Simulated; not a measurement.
**A computed series for Ba2MgH6: element substitutions**

The reference is Ba2MgH6 (space group P-3m1, No. 164; a = 5.6953 Å, c = 4.5184 Å; a cell from a computed database, its experimental status unchecked).

Each row replaces one element on all its sites; cell and atoms are relaxed.

Computed with DFT with r2SCAN, PAW potentials and a 500 eV plane-wave cutoff, scalar-relativistic without spin-orbit coupling, earlier PAW set.

```json
[
 {"case": "base", "band gap": "3.44 eV", "density": "3.99 g/cm³", "shortest interatomic distance": "197.0 pm"},
 {"case": "Mg → Ca", "band gap": "2.62 eV", "density": "3.66 g/cm³", "shortest interatomic distance": "222.8 pm"},
 {"case": "Ba → Be", "band gap": "4.17 eV", "density": "0.75 g/cm³", "shortest interatomic distance": "137.8 pm"},
 {"case": "Mg → Na", "band gap": "zero", "density": "3.64 g/cm³", "shortest interatomic distance": "222.6 pm"}
]
```

No phonon test of stability was made. As relaxed here, Ba2CaH6, MgBe2H6 and Ba2NaH6 are hypothetical phases, not in the database extracts checked. The final runs are not spin-polarised. An odd electron count without spin: Ba2NaH6. MgBe2H6 changed shape or symmetry markedly on relaxing and may have left the parent's structure type.
